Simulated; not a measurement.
The reference is PbTiO3 in the cubic perovskite structure (space group Pm-3m, No. 221; a = 3.920 Å).

The values are results of PBEsol, without spin-orbit coupling, earlier PAW set, not measurements.

One change was made to it. Results:

```csv
quantity,base,after
band gap,1.58 eV,1.54 eV
density,8.36 g/cm³,8.55 g/cm³
```

### Question
Name the change that was made.
(A) pressure 15 GPa
(B) pressure 2.1 GPa
(C) pressure 4.5 GPa
(D) pressure 22.5 GPa
(E) pressure 30 GPa

### Answer
C, pressure 4.5 GPa. For comparison, the density in the other runs: pressure 30 GPa gives 9.43 g/cm³; pressure 22.5 GPa gives 9.19 g/cm³; pressure 2.1 GPa gives 8.45 g/cm³; pressure 15 GPa gives 8.94 g/cm³.

Spin-orbit coupling, missing from the scalar runs, can matter with Pb. Load acts through the strain it causes; cell and atoms are relaxed under it. No phonon test of stability was made. Competing high-pressure phases were not computed. All final runs are without spin polarisation. Many cubic perovskites are stable only at high temperature; tilts and polar distortions were not tested. This is not the structure that PbTiO3 has at room temperature and ambient pressure.
